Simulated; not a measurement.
System: O vacancy in orthorhombic SrSnO3 (charge state +2). Calculation: PBE, PAW (plane waves to 420 eV).

80-site cell at the relaxed PBE lattice, one k-point at (0.250, 0.250, 0.250), smearing 0.01 eV, spin-restricted, no finite-size correction. No zero-point or tunnelling terms. The charge state is imposed; whether it is stable for some Fermi level was not computed. Forms of the defect that were not tried may lie lower. The start lies 0.084 eV above the lowest site run (PBE).

Barriers: single points on a 2×2×2 k-point mesh shifted by half a step at the bands' geometries.

The step: one O atom jumps into the vacancy from a nearby O site; the atom moves 2.67 Å along (0.27, -0.19, -0.26) of the unit cell; the moving atom starts with neighbours Sn at 2.05, Sn at 2.16; Sr at 2.53 Å and ends with Sn at 2.06, Sn at 2.15; Sr at 2.61 Å.

Task: Estimate the migration barrier of this step that PBE, PAW returns for this input.

Result: 0.62 eV forward and 0.70 eV backward. At the saddle the moving atom has neighbours Sn at 1.94; Sr at 2.38, Sr at 2.49 Å. The program found a first-order saddle point.
